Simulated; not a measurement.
## Amorphous B26Li6O42

Preparation: random packing, a CHGNet melt and quench, and a DFT relaxation. O atoms were pushed apart under 1.9 Å during the dynamics, to hinder bonds among them. The hot cell started wider than the set density and was brought back towards it in steps. It is the lowest in DFT energy of 2 quenches. It is a model cell: composition and starting density were chosen by hand, and all elements were melted together. No dispersion term was used.

Methods: PBE, scalar-relativistic without spin-orbit coupling; r2SCAN, scalar-relativistic without spin-orbit coupling; HSE06, scalar-relativistic without spin-orbit coupling. Geometry, pressure, stress and energy are those of the PBE run. Its sampling: a 2×2×2 Γ-centred mesh; Fermi-Dirac width 0.02 eV; no spin polarisation. Other functionals are single points at the zone centre (r2SCAN at 500 eV; exact exchange cut at the cell's faces), free to take moments where seeds were set. At PBE the levels at the filled edge of the gap are localised (band-tail or defect states), and the nearest spread-out levels lie 5.7 eV apart at the zone centre.

```json
{
 "number_of_atoms_in_the_cell": "74",
 "Density (volume relaxed, without dispersion)": "1.88 g/cm³",
 "volume_per_atom": "11.87 Å³",
 "Pressure on a 2×2×2 Γ-centred mesh": "0.02 GPa",
 "Largest force and stress component on that mesh (the relaxation ran on the zone centre alone)": "0.03 eV/Å and 0.1 GPa",
 "Energy relative to B2O3 (P3_121) + Li2O (Fm-3m) (lowest mix at this level among the phases computed, not always the ambient ones)": "-0.036 eV/atom",
 "Level gap on a 2×2×2 Γ-centred mesh (PBE)": "4.56 eV",
 "Level gap at the zone centre (PBE)": "4.57 eV",
 "Level gap at the zone centre (r2SCAN)": "5.10 eV",
 "Level gap at the zone centre (HSE06)": "6.22 eV"
}
```

Bonds are counted up to B-B 1.97 Å, B-Li 2.35 Å, B-O 1.72 Å, Li-Li 2.86 Å, Li-O 2.58 Å, O-O 1.58 Å. Two cations that share two anions don't count as bonded, nor two that share one unless they lie closer than B-B 1.80 Å, B-Li 2.29 Å, Li-Li 2.78 Å.

```yaml
Mean coordination of B by anions: 3.15 (22 with 3, 4 with 4)
Mean coordination of Li by anions: 4.00 (1 with 3, 4 with 4, 1 with 5)
Mean coordination of O: 2.52 (20 with 2, 22 with 3)
Mean B-O bond: 1.400 Å (spread 0.051 Å, 82 counted)
Mean Li-O bond: 2.044 Å (spread 0.144 Å, 24 counted)
```

Its density started from a set value of 1.90 g/cm³. Cooling (nominally 210 K/ps over its main leg) ran many orders faster than in experiment, which tends to leave more defects and strain. One small periodic cell is one sample of the glass; other quenches scatter about these values. Volume and shape were free in the relaxation.
